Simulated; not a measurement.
```yaml
crystal:
  lattice:
    - [-0.05135, 2.83713, 2.83713]
    - [2.83713, -0.05135, 2.83713]
    - [2.78578, 2.78578, 0.00000]
  atoms:
    - { symbol: As, position: [0.74726, 0.74726, 0.75274] }
    - { symbol: Al, position: [0.00274, 0.00274, 0.99726] }
```

No spin polarisation.

A single point on AlAs with a change (tensor shear ε_xy = −1.81 %), its geometry relaxed with PBEsol.

The values are results of r2SCAN, without spin-orbit coupling, earlier PAW set, not measurements. Γ-centred 10×10×10 mesh, Fermi–Dirac width 0.05 eV.

Predict the pressure, gap character, band gap and smallest direct gap.


- Pressure = 0.11 GPa
- Gap character = indirect, Γ → X
- Band gap = 1.57 eV
- Smallest direct gap = 2.43 eV

Single points use the geometry relaxed with PBEsol. The cells carry an imposed strain or load. Whether these cells are dynamically stable was not tested. The cell was made from AlAs in the zinc blende structure (space group F-43m, No. 216) by this change: tensor shear ε_xy = −1.81 %.
